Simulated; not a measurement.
The starting structures come from a database of crystals and need not be the phases stable at ambient conditions.

# Evanescent states of GaAsO$_{4}$ (P3_121, not sure to be the ambient phase, 18 atoms a cell, 13.7 Å³ an atom, -2 GPa at this level) along the normal of (101)

Method: r2SCAN (plane waves, PAW).

The gap is the functional's own, uncorrected, and κ follows it; spin-orbit coupling is left out. Mid-gap values are interpolated between the computed energies.

Energies count from the valence-band top; κ is the least over a 6×4 mesh across the current.

```tsv
E (eV)	κ (1/Å)	where
0.10	0.244	Γ
0.28	0.282	Γ
0.47	0.307	Γ
0.67	0.326	Γ
0.85	0.340	Γ
1.04	[?]	Γ
1.24	[?]	Γ
1.43	[?]	Γ
1.61	[?]	Γ
1.80	[?]	Γ
2.00	[?]	Γ
2.19	[?]	Γ
2.38	[?]	Γ
2.56	[?]	Γ
2.75	[?]	Γ
2.94	[?]	Γ
3.13	0.284	Γ
3.33	0.259	Γ
3.52	0.227	Γ
3.71	0.185	Γ
3.90	0.123	Γ
```

Fill in the missing entries.


- 1.04, κ (1/Å): 0.350
- 1.24, κ (1/Å): 0.357
- 1.43, κ (1/Å): 0.362
- 1.61, κ (1/Å): 0.363
- 1.80, κ (1/Å): 0.363
- 2.00, κ (1/Å): 0.359
- 2.19, κ (1/Å): 0.354
- 2.38, κ (1/Å): 0.346
- 2.56, κ (1/Å): 0.335
- 2.75, κ (1/Å): 0.322
- 2.94, κ (1/Å): 0.305
